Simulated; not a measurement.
The reference is PbTe in the rock salt structure (space group Fm-3m, No. 225).

```
PbTe
1.0
    0.00000     3.22104     3.22104
    3.22104     0.00000     3.22104
    3.22104     3.22104     0.00000
Te Pb
1 1
Direct
  0.50000   0.50000   0.50000
  0.00000   0.00000   0.00000
```

Cartesian axes are those of the cell as printed.

Method: PBEsol, spin-orbit coupling left out.

Before the change:

The smallest direct gap comes out as 0.65 eV and the band gap is 0.65 eV.

Modification: biaxial strain −0.83 %, plane normal [111], relaxed out of plane (Cartesian); in-plane vectors clamped, the third vector and the atoms free.

**Question.** Estimate the effect on the smallest direct gap.

**Answer.** The smallest direct gap falls by 0.03 eV to 0.62 eV.

**Question.** What does the calculation give for the band gap after the change?

**Answer.** The band gap falls by 0.14 eV, from 0.65 eV to 0.51 eV.

**Question.** Predict the new out-of-plane strain.

**Answer.** The out-of-plane strain comes out as +0.91 %.

With Pb and Te present, leaving out spin-orbit coupling can change the band edges. No phonon test of stability was made.
